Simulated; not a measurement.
Start from MgF2 in the rutile structure (space group P4_2/mnm, No. 136; a = 4.639 Å, c = 3.062 Å). Axes: x, y, z lie along a, b, c of the conventional cell.

The change: a pure shear with ε_yz = ε_zy = 0.0080; the atoms relax in the strained cell.

Levels (PAW): PBEsol (420 eV, without spin-orbit coupling); r2SCAN (500 eV, no spin-orbit coupling).

The geometry is relaxed with PBEsol.

- PBEsol lowest conduction level above the VBM at special points: Γ 6.89 eV; Z 9.29 eV; B 9.29 eV; D 10.99 eV
- PBEsol gap character: direct at Γ
- PBEsol pressure: 0.01 GPa

Q: How does going to r2SCAN change the lowest conduction level above the VBM at special points, gap character and pressure?

A: The lowest conduction level above the VBM at special points becomes Γ 7.98 eV; Z 10.40 eV; B 10.40 eV; D 12.15 eV (PBEsol: Γ 6.89 eV; Z 9.29 eV; B 9.29 eV; D 10.99 eV); the gap character remains direct at Γ; the pressure shrinks by 1.29 GPa to -1.28 GPa.

Single points use the geometry relaxed with PBEsol. Their cutoffs differ, which shifts pressures a little. Whether these cells are dynamically stable was not tested. The base started in Pnnm and relaxed to P4_2/mnm at this level. k-point labels follow each cell's own Brillouin zone.
